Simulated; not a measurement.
Consider BAs in the zinc blende structure (space group F-43m, No. 216; a = 4.784 Å).

The other end (x = 1) is BP in the zinc blende structure (space group F-43m, No. 216): 11.67 Å³/atom, gap 1.41 eV.

Computed with an electronic-structure code, r2SCAN, PAW, cutoff 500 eV, no spin-orbit coupling.

P replaces a fraction x of As; each row is one arrangement (x, atoms in the cell, starting space group or random), fully relaxed.

One change was made to it. Results:

```tsv
quantity	base	after
volume per atom	13.69 Å³	13.15 Å³
mean first-shell distances	–	As–B 2.064 Å (end compound 2.071 Å), P–B 1.986 Å (end compound 1.964 Å)
gap character (in this cell's own zone, which can be folded)	–	indirect, Γ → Γ–Z (40 % along)
valence-band top at Γ (three highest levels, from the VBM)	0.00, 0.00, 0.00 eV	0.00, -0.04, -0.08 eV
```

Question: Which change produced these results?
A) x(P) = 0.667, 6 atoms, I-4m2
B) x(P) = 0.5, 8 atoms, Cm
C) x(P) = 0.25, 8 atoms, Pmm2
D) x(P) = 0.5, 8 atoms, Pmn2_1
E) x(P) = 0.333, 6 atoms, Imm2

Answer: C, x(P) = 0.25, 8 atoms, Pmm2. For comparison, the mean first-shell distances in the other runs: x(P) = 0.5, 8 atoms, Pmn2_1 gives As–B 2.059 Å (end compound 2.071 Å), P–B 1.977 Å (end compound 1.964 Å); x(P) = 0.333, 6 atoms, Imm2 gives As–B 2.065 Å (end compound 2.071 Å), P–B 1.977 Å (end compound 1.964 Å); x(P) = 0.667, 6 atoms, I-4m2 gives As–B 2.043 Å (end compound 2.071 Å), P–B 1.979 Å (end compound 1.964 Å); x(P) = 0.5, 8 atoms, Cm gives As–B 2.059 Å (end compound 2.071 Å), P–B 1.977 Å (end compound 1.964 Å).

These are small ordered cells, not random alloys; other orderings at the same x differ. No phonon test of stability was made. Labels are those of the standard path for the cell's own space group.
